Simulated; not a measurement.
EuO: pressure series

Start from EuO in the rock salt structure (space group Fm-3m, No. 225; a = 5.062 Å; ferromagnetic).

Cell and atoms are relaxed at each pressure.

All numbers come from Kohn–Sham DFT with the PBE functional, run with PAW and 420 eV plane waves, scalar-relativistic without spin-orbit coupling.

Notes on the quantities. enthalpy: H = E + PV relative to the base's energy.

```
variant           lattice parameter a       enthalpy
----------------  -------------------  -------------
base                          5.062 Å              –
pressure −2 GPa               5.099 Å  -0.20 eV/atom
pressure −1 GPa               5.080 Å  -0.10 eV/atom
pressure 0.3 GPa              5.057 Å  +0.03 eV/atom
pressure 0.7 GPa              5.050 Å  +0.07 eV/atom
pressure 1.5 GPa                    …  +0.15 eV/atom
pressure 3 GPa                5.013 Å  +0.30 eV/atom
pressure 5 GPa                4.983 Å  +0.49 eV/atom
pressure 7.5 GPa              4.950 Å  +0.73 eV/atom
pressure 10 GPa               4.919 Å  +0.97 eV/atom
```

Task: What belongs in the blanks?

Result: 
- pressure 1.5 GPa, lattice parameter a: 5.036 Å

The magnetic state is the one reached from the starting moments; the real material's order can differ, and small cells can't hold many antiferromagnetic ones. The state of the 4f shell was not checked for lower solutions. Load acts through the strain it causes; cell and atoms are relaxed under it. Whether these cells are dynamically stable was not tested. Competing high-pressure phases were not computed. No Hubbard U is applied, and correlation can decide whether such a compound is a metal.
